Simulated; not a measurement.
# Response to strain in CaS

The reference is CaS in the rock salt structure (space group Fm-3m, No. 225).

```xyz
2
Lattice="0.0000 2.8560 2.8560 2.8560 0.0000 2.8560 2.8560 2.8560 0.0000" Properties=species:S:1:pos:R:3 pbc="T T T"
Ca     0.0000     0.0000     0.0000
S      2.8560     2.8560     2.8560
```

Cartesian axes are those of the cell as printed.

Strains are applied to the cell and any free atomic positions relax; under biaxial strain the out-of-plane vector relaxes too.

Computed with PBE, no spin-orbit coupling.

Notes on the quantities. energy relative to the base: free energy F.

| case | band gap | ratio −ε⊥/ε∥ | smallest direct gap | energy relative to the base |
|---|---|---|---|---|
| base | 2.38 eV | – | 3.18 eV | 0 meV/atom |
| biaxial strain −2.08 %, plane normal [111], relaxed out of plane | 2.25 eV | 0.67 | 3.05 eV | +7.3 meV/atom |
| biaxial strain −1.67 %, plane normal [111], relaxed out of plane | … | 0.67 | … | … |
| biaxial strain −1.25 %, plane normal [111], relaxed out of plane | 2.31 eV | 0.67 | 3.10 eV | +2.6 meV/atom |
| biaxial strain −0.83 %, plane normal [111], relaxed out of plane | 2.33 eV | 0.67 | 3.13 eV | +1.1 meV/atom |
| biaxial strain −0.42 %, plane normal [111], relaxed out of plane | 2.36 eV | – | 3.16 eV | +0.3 meV/atom |
| biaxial strain +0.83 %, plane normal [111], relaxed out of plane | 2.36 eV | 0.69 | 3.16 eV | +1.1 meV/atom |
| biaxial strain +1.25 %, plane normal [111], relaxed out of plane | 2.35 eV | 0.69 | 3.15 eV | +2.5 meV/atom |
| biaxial strain +1.67 %, plane normal [111], relaxed out of plane | 2.33 eV | 0.69 | 3.14 eV | +4.5 meV/atom |
| biaxial strain +2.50 %, plane normal [111], relaxed out of plane | 2.31 eV | 0.69 | 3.12 eV | +9.8 meV/atom |

Q: Some entries are withheld; estimate them.

A: 
- biaxial strain −1.67 %, plane normal [111], relaxed out of plane, band gap: 2.28 eV
- biaxial strain −1.67 %, plane normal [111], relaxed out of plane, smallest direct gap: 3.07 eV
- biaxial strain −1.67 %, plane normal [111], relaxed out of plane, energy relative to the base: +4.7 meV/atom

Whether these cells are dynamically stable was not tested.
